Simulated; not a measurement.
Starting geometry of a relaxation of a model of amorphous Si44O63N22 on silicon (001), as an ab initio quench left it, thermal displacements included (the thermostat lags, so the frame can be far hotter than the set 300 K). It is a model cell: composition and starting density were chosen by hand. Some of the film's nitrogen sits in it as N2 molecules, unbonded to silicon.

```xyz
201
Lattice="10.9400 0.0000 0.0000 0.0000 10.9400 0.0000 0.0000 0.0000 27.8163" Properties=species:S:1:pos:R:3 pbc="T T T"
Si     0.5367     2.1937     0.5105
Si     2.2624     0.1796     0.4369
Si     0.1671     8.1430     0.2812
Si     2.3986     5.8003     0.1736
Si     5.5544     2.6337     0.4024
Si     8.0104     0.4584    27.7067
Si     5.5396     8.2206     0.4584
Si     7.8334     5.7653     0.0423
Si     1.5167     4.1590     1.6677
Si     4.0747     1.3922     1.7401
Si     1.3361     9.5243     1.6351
Si     3.9687     6.8037     1.6862
Si     6.8977     4.1472     1.7210
Si     9.8069     1.2977     1.6298
Si     7.0720     9.5382     1.6498
Si     9.5074     7.0233     1.4552
Si     0.0000     0.0000     3.0350
Si     2.7350     2.7350     3.0350
Si     0.0000     5.4700     3.0350
Si     2.7350     8.2050     3.0350
Si     5.4700     0.0000     3.0350
Si     8.2050     2.7350     3.0350
Si     5.4700     5.4700     3.0350
Si     8.2050     8.2050     3.0350
Si     1.3670     1.3670     4.4020
Si     4.1020     4.1020     4.4020
Si     1.3670     6.8370     4.4020
Si     4.1020     9.5720     4.4020
Si     6.8370     1.3670     4.4020
Si     9.5720     4.1020     4.4020
Si     6.8370     6.8370     4.4020
Si     9.5720     9.5720     4.4020
Si     0.0000     2.7350     5.7700
Si     2.7350     0.0000     5.7700
Si     0.0000     8.2050     5.7700
Si     2.7350     5.4700     5.7700
Si     5.4700     2.7350     5.7700
Si     8.2050     0.0000     5.7700
Si     5.4700     8.2050     5.7700
Si     8.2050     5.4700     5.7700
Si     1.3670     4.1020     7.1370
Si     4.1020     1.3670     7.1370
Si     1.3670     9.5720     7.1370
Si     4.1020     6.8370     7.1370
Si     6.8370     4.1020     7.1370
Si     9.5720     1.3670     7.1370
Si     6.8370     9.5720     7.1370
Si     9.5720     6.8370     7.1370
Si     0.0000     0.0000     8.5050
Si     2.7350     2.7350     8.5050
Si     0.0000     5.4700     8.5050
Si     2.7350     8.2050     8.5050
Si     5.4700     0.0000     8.5050
Si     8.2050     2.7350     8.5050
Si     5.4700     5.4700     8.5050
Si     8.2050     8.2050     8.5050
Si     1.4444     1.2231     9.8117
Si     4.2650     4.0601     9.7777
Si     1.4590     6.7365     9.6604
Si     4.1507     9.1810    10.0035
Si     6.9737     1.2920     9.9703
Si     9.4586     3.9068     9.9267
Si     7.1039     6.7941     9.7560
Si     9.3036     9.7956     9.7903
Si    10.6871     2.2795    11.0117
Si     2.2475    10.4275    11.2718
Si    10.6840     7.9947    10.5795
Si     2.9638     5.5427    11.1330
Si     5.5427     2.6318    11.1640
Si     8.4287     0.1432    11.5602
Si     5.7103     7.7702    11.3951
Si     9.0613     5.6107    11.5070
Si     5.1959    10.6365    18.3966
Si     6.6060     8.7842    23.8641
Si     1.5983     2.1341    15.5016
Si     4.6232     4.2951    25.7962
Si     7.1885     0.2449    25.3502
Si    10.9058     9.5375    25.3629
Si     1.2534     4.7976    21.2024
Si     7.8851     6.7035    15.0872
Si    10.4425     5.6524    16.8359
Si     7.2025     6.3257    25.6846
Si     8.1554     4.1673    20.7070
Si     4.5955     0.2597    24.5691
Si     0.0118     0.1977    14.9491
Si     2.6877     9.2214    19.6950
Si     8.9130     3.5458    23.6587
Si     5.2259     5.9431    13.8174
Si     7.7482     7.0673    21.3107
Si     2.9434     2.4790    20.2715
Si    10.2809     6.0607    13.8754
Si     7.0997     9.3108    13.6611
Si     3.2180     9.5520    26.4726
Si     3.6744     1.3785    13.3789
Si     1.9462     6.0086    16.2902
Si     3.9103     1.1442    22.1351
Si     5.8503     1.9673    19.9885
Si     0.1162     1.9441    25.4330
Si     6.1395     2.3513    23.2254
Si     9.6790     7.3462    23.5167
Si     2.0717     7.4034    25.6573
Si    10.3085     3.2455    13.8653
Si     7.6632     4.3551    12.8972
Si     2.9766     4.1941    13.7766
Si     3.8766     9.0405    22.7563
Si     0.1570     5.6257    23.9265
Si     1.8161     7.9985    12.9914
Si     1.4758     3.3881    17.5711
Si     5.4258     5.1773    21.6826
Si     3.7559     6.5943    20.6947
Si     4.8195    10.3056    15.4353
Si     8.3311     7.4655    18.0915
Si     2.2448     4.3679    25.3880
Si     6.9164     8.8484    16.7789
Si     3.4144     8.1989    14.9613
Si    10.3198     4.3860    19.5786
O      2.3334     3.5315    21.2833
O      2.7531     7.0418    12.0138
O      2.6216     4.2688    12.1363
O      4.6443     7.1108    14.6474
O      9.0845     3.3994    21.9644
O      9.8052     2.2943    24.3375
O      2.7071     7.3886    16.2754
O      1.5550     0.4231    15.7397
O      7.6523     9.6434    24.7704
O      4.2991     1.9501    11.9868
O      3.0958    10.6148    25.1837
O      0.5223     7.1917    13.5653
O      6.5768     6.9744    27.4641
O      9.5485     7.1703    11.2799
O      6.7963     1.4630     0.4630
O      3.4399    10.5409    21.9433
O      4.7615     0.5919    14.3022
O      7.0716     8.3151    22.2165
O      5.8462     1.6044    21.7596
O      1.6920     2.7087    19.0788
O      5.9301     5.2643    25.4878
O      7.8613     7.5077    19.6247
O      0.5039     4.8245    22.5825
O      8.4248     9.0272    17.4526
O      1.2143     9.2010    11.9163
O      4.5795     6.5551    22.2326
O      5.8675     9.1625    17.9894
O      4.6874     9.0652    27.0622
O      6.5190     3.4626    12.2884
O      5.5112     0.3616    25.8668
O     10.5526     9.0540    26.9144
O      2.3555     5.2767    14.7917
O      9.9496     8.9542    24.1296
O      3.8220     7.9565    19.8262
O      7.3076     3.5605    23.8092
O      6.8647     5.5095    14.2648
O      2.2018     6.0047    20.7277
O     10.8750     4.5866    14.5109
O      6.5152     7.6203    24.9265
O      5.3249     3.8921    22.5768
O     10.6341     2.5054    26.9061
O      3.7139     4.0948    24.4767
O      5.2197     3.0450    26.6413
O      9.7108     6.4458    18.2078
O      9.2773     7.1686    21.9804
O      1.2833     8.7364    24.9936
O      2.6351     0.1563    12.7687
O      2.3504     4.6105    17.1180
O      6.8070     3.3250    20.0215
O      8.0371     7.8864    13.9946
O      7.1236     1.1869    24.0232
O      1.3158     2.9856    25.1605
O      0.0467     2.9532    12.4653
O      4.5751     5.2911    20.1909
O      5.8814     8.9331    12.5822
O      9.5440     1.2907    11.6580
O      3.5482    10.4074    18.9674
O      4.5730     4.4775    14.0958
O      4.8399     0.2468    16.7735
O      0.2889     0.2707    25.5378
O      5.4545     6.1137    12.1575
O      4.3876     2.5332    19.5744
O      8.5833     3.3279    13.7538
N      7.3957     7.0937    16.6697
N      1.4619     5.8928    24.9358
N      5.1785     9.7476    23.6142
N      6.1899     0.4895    19.4306
N      9.1512     0.4471    18.0689
N      9.5547     6.3685    15.5032
N      8.5021     1.3047    17.7662
N      2.7601     2.5418    14.2667
N      9.5087     5.0216    24.5368
N      3.1684     5.0089    26.7227
N     10.7617     4.1007    17.9892
N     10.8744     1.9746    14.8433
N     10.9280     0.3048    21.1075
N      6.3732     9.5020    15.3067
N      1.2572     7.0057    27.4071
N      4.4213     1.6857    23.6988
N      5.8969     3.9366    17.2491
N      8.0133    10.4575    13.0035
N     10.0087     0.0327    21.6363
N      6.0075     3.6380    16.1517
N      8.5971     6.2412    24.5208
N      7.1799     5.5503    21.2573
```

All values below come from PBE, scalar-relativistic without spin-orbit coupling (plane waves to 420 eV, PAW). Sampling: the zone centre alone; Fermi-Dirac width 0.05 eV; no spin polarisation. The cell may change along c alone.

Cut-offs for bonds: Si-Si 2.60 Å, Si-O 2.10 Å, Si-N 2.02 Å, O-O 1.58 Å, O-N 1.64 Å, N-N 1.70 Å. Two cations that share two anions don't count as bonded, nor two that share one unless they lie closer than Si-Si 2.38 Å.

Question: What does the relaxation do?

Answer: The energy falls by 83 meV/atom in 40 steps, and the largest force component goes from 5.02 to 0.023 eV/Å. The run converged. The volume changes by -1.2 %, to 3288.7 Å³ (the energy change holds a step of up to some meV/atom where a fresh plane-wave basis is taken at the new cell). Stress components of up to 1.0 GPa stay. Mean coordination at one set of cut-offs (Si-Si and N-N bonds count too; crystal and film together): Si 3.82 to 3.93, O 2.05 to 2.06, N 2.36 to 2.36. A later run seeded with moments lost them.

Question: Which 12 atoms move most, and how (Å, apart from the cell's own change and a common shift)?

Answer: 
```tsv
atom	dx	dy	dz
N196	1.50	-0.33	-0.45
N186	1.04	0.03	1.12
N199	0.69	-0.77	0.20
N184	0.89	0.23	0.10
N183	0.23	0.38	-0.70
N192	0.22	0.34	0.57
Si116	-0.06	0.55	-0.23
N198	0.50	-0.26	-0.18
O164	0.12	0.25	0.46
O119	-0.32	0.14	0.32
O176	-0.10	0.05	-0.45
O117	0.02	0.33	-0.30
```
